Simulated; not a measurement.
```
CELL_PARAMETERS angstrom
      3.99610     0.00000     0.00000
      0.00000     3.99610     0.00000
      0.00000     0.00000    34.75565
ATOMIC_POSITIONS crystal
  Mg 0.00000 0.00000 0.00199
  S  0.50000 0.00000 0.04355
  Mg 0.50000 0.50000 0.08508
  S  0.00000 0.50000 0.12647
  Mg 0.00000 0.00000 0.16793
  S  0.50000 0.00000 0.20932
  Mg 0.50000 0.50000 0.25079
  S  0.00000 0.50000 0.29218
  Mg 0.00000 0.00000 0.33365
  S  0.50000 0.00000 0.37504
  Mg 0.50000 0.50000 0.41647
  S  0.00000 0.50000 0.45776
  Zn 0.00000 0.00000 0.49538
  Se 0.50000 0.00000 0.53723
  Zn 0.50000 0.50000 0.57903
  Se 0.00000 0.50000 0.62089
  Zn 0.00000 0.00000 0.66280
  Se 0.50000 0.00000 0.70465
  Zn 0.50000 0.50000 0.74656
  Se 0.00000 0.50000 0.78841
  Zn 0.00000 0.00000 0.83032
  Se 0.50000 0.00000 0.87215
  Zn 0.50000 0.50000 0.91407
  Se 0.00000 0.50000 0.95589
```

Levels used, each named beside its values: PBE (plane waves to 420 eV, PAW); HSE06 (plane waves to 420 eV, PAW); HSE06 with spin-orbit coupling (plane waves to 420 eV, PAW). Geometries and values that name no level are of the first. Values not marked SOC have no spin–orbit coupling; PBE gaps are too small against experiment. Its k-point mesh 6×6×1, Fermi–Dirac width 0.01 eV. HSE06 ran on meshes of its own (4×4×1, 5×5×4); its edges and gaps are taken over the mesh and over extra points off it, mostly where PBE has its edges.

Task: This cell holds two materials in layers. Name them, and give its gap and band alignment.

Result: A (001) superlattice of 6 double layers of MgS and 6 of ZnSe (both in the zinc blende type), in-plane lattice that of Ge strained by -2 %; the cell holds Mg6S6Zn6Se6; its two interfaces are unlike, and offsets are their mean (MgS held in this type, which need not be the stable form). Offsets are the edge of ZnSe less that of MgS.
- strain of bulk MgS held on this lattice, in plane and along the normal: -0.82 %, then +1.08 %
- strain of bulk ZnSe held on this lattice, in plane and along the normal: -1.42 %, then +1.59 %
- PBE gap of the superlattice over the mesh and listed points off it: 1.53 eV
- HSE06 gap of the superlattice over the mesh and listed points off it: 2.61 eV
- HSE06+SOC gap of the superlattice over the mesh and listed points off it: 2.47 eV
- valence offset, ZnSe less MgS (PBE): +1.37 eV
- valence offset, ZnSe less MgS (HSE06 edges on the PBE line-up): +1.46 eV
